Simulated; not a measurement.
TiO₂ (C2/m, No. 12, 12 atoms in the cell; start mp-554278; the bronze-type polymorph TiO₂(B), a known phase besides rutile and anatase)

All values below come from LDA (plane waves, PAW).

Run with plane-wave cutoff 500 eV, 12×12×6 k mesh (along the axes of the cell as run), gaussian smearing 0.02 eV, no spin polarisation, scalar-relativistic PAW data made under PBE.

Cell (relaxed at this level):

```
CELL_PARAMETERS angstrom
      6.03116    -1.84919     0.00129
      6.03116     1.84919     0.00129
     -1.88865     0.00000     6.19027
ATOMIC_POSITIONS crystal
  Ti 0.80472 0.80472 0.71514
  Ti 0.19528 0.19528 0.28486
  Ti 0.10095 0.10095 0.70825
  Ti 0.89905 0.89905 0.29175
  O  0.05845 0.05845 0.37030
  O  0.94155 0.94155 0.62970
  O  0.63817 0.63817 0.70482
  O  0.36183 0.36183 0.29518
  O  0.13389 0.13389 0.00350
  O  0.86611 0.86611 0.99650
  O  0.73649 0.73649 0.34970
  O  0.26351 0.26351 0.65030
```

- band gap = 2.84 eV (on the SCF k mesh)

Note: the relaxation could not lower the start's symmetry, so the cell can be a saddle point above a distorted one.

The computed numbers hold no vibrational or temperature effects.

It cost about 25 core-minutes (a rough figure) of CPU time.
